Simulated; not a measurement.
InP (R3m), r2SCAN with spin-orbit coupling, rigid bands: Condition of this run: uniaxial stress along [111] of -2 GPa (compression positive) (the target of the relaxation). band gap 0.88 eV, N_c = 5.08e17 cm⁻³ and N_v = 1.29e19 cm⁻³ at 300 K, conductivity masses of 0.0798 mₑ (electrons) and 0.491 mₑ (holes). Take k_BT = 0.02585 eV.

Task: Find the intrinsic carrier density and the intrinsic Fermi level.

Result: n_i = √(N_c N_v) exp(−E_g/2k_BT) = 2.56e18 × exp(−17.02) = 1.0e11 cm⁻³. The level lies (k_BT/2) ln(N_v/N_c) = 42 meV from mid-gap (positive towards the conduction band). Each 0.1 eV added to the gap lowers n_i by a factor of 6.9.

Task: What thermal injection velocity √(2k_BT/πm) limits a ballistic channel?

Result: 1.90e7 cm/s for electrons and 7.68e6 cm/s for holes, a ratio of √(m_h/m_e) = 2.48, for dilute carriers.

Task: A film of it is 8 nm thick. Estimate the confinement energies in an infinite well.

Result: ħ²π²/(2m t²) = 0.376 eV·nm²/(m/mₑ × t²) gives 73.6 meV for electrons and 12.0 meV for holes, so the gap would widen to about 0.97 eV. Finite barriers and nonparabolic bands lower this, and with several valleys or bands the heaviest mass along the normal sets the lowest level, not this average.

Rigid, parabolic bands with the computed gap; masses take one relaxation time for all states.
